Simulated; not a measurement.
Troubleshooting the program: a failed run on the (101) slab of Pd (cut from a parent of space group no. 225; 12 atoms in the cell). The aim is a self-consistent single point with DFT, PBE, plane waves, PAW files.

Cell that was meant: a = 3.8668 Å, b = 5.4684 Å, c = 16.9249 Å, α = 90.00°, β = 90.00°, γ = 90.00°.

Part of the input:

Input:
```yaml
  xc: pbe
  pseudopotentials: { paw: { folder: ./paw }, kind: paw }
scf:
  occupations: { method: fixed }
output:
  forces: true
  eigenvalues: true
```

Output (repeated stretches shortened):

```
SCF iter   1: F=—  HF=-83681.507183 eV  |F-HF|=—  |Δ(HF+E_count)|=         —  Δρ=1.15e-1  dr2=6.62e1  ethr=3.10e-3  ⟨swp⟩=4.3  Hψ=2436  notcnv=0  defer=110
all-band conjugate gradients solve this SCF's bands
   [... lines left out ...]
SCF iter  98: F=—  HF=-83670.059664 eV  |F-HF|=—  |Δ(HF+E_count)|=   3.34e-4  Δρ=1.80e-3  dr2=7.49e-3  ethr=7.10e-7  ⟨swp⟩=11.5  Hψ=3096  notcnv=0  recentre
SCF iter  99: F=—  HF=-83670.059592 eV  |F-HF|=—  |Δ(HF+E_count)|=   7.22e-5  Δρ=8.32e-4  dr2=1.60e-3  ethr=7.10e-7  ⟨swp⟩=2.8  Hψ=1831  notcnv=0
SCF iter 100: F=—  HF=-83670.059692 eV  |F-HF|=—  |Δ(HF+E_count)|=   1.00e-4  Δρ=1.83e-3  dr2=7.78e-3  ethr=7.10e-7  ⟨swp⟩=4.0  Hψ=2054  notcnv=0  recentre
Error: did not converge after 100 iterations: dr2 = 7.78e-3 (threshold 1.00e-7), under the density mixer `msr1`, which `scf.mixing.algorithm: auto` chose by the deck's other keys (type `scf.mixing.algorithm: msr1` to keep it); at k-index 4, counted from 0 in this SCF's own list of k-points, the highest band that the last eigensolve's fill by count filled, 7.324247 eV, and the lowest that it left empty, 7.325185 eV, lay 9.376e-4 eV apart, the closest at any k-point: where those lie closer than the levels still move from one iteration to the next, and no symmetry of the run holds them equal, such a fill need not settle, and opposed starting moments at zero total moment, or else a [...]
```

What caused this, and what should be changed?

The fault is fixed (insulator-type) occupations in a metal. Fixed occupations assume a gap. Where bands overlap, the filling has to be decided k-point by k-point from a Fermi level. To fix it, use a smearing (or tetrahedra) with enough empty bands. The run ended unconverged after 100 iterations.

The sound input it was made from differs as follows (other fixes are possible):
```diff
-  occupations: { method: fixed }
+  occupations: { method: methfessel_paxton, width: 0.02 Ry }
```

With that input, the run converged in 13 iterations: free energy E − TS (on the zero of these files) -83670.3997 eV; Fermi level (on the code's own zero) 7.28 eV; pressure averaged over the cell with its vacuum 1.11 GPa; largest force (vector length) 0.503 eV/Å (DFT, PBE, plane waves, PAW files).

On the sound input: the starting cell comes from a database of computed structures (which also holds hypothetical and non-ambient phases and stackings), without a prior relaxation at this level. The slab is cut from that crystal, and its faces are unrelaxed. Its lattice was rescaled in the plane by a random factor within 2.5 % of one. Spin polarisation is off. Without a gap this mesh is coarse (it stands for a supercell whose shortest in-plane vector is 16 Å).
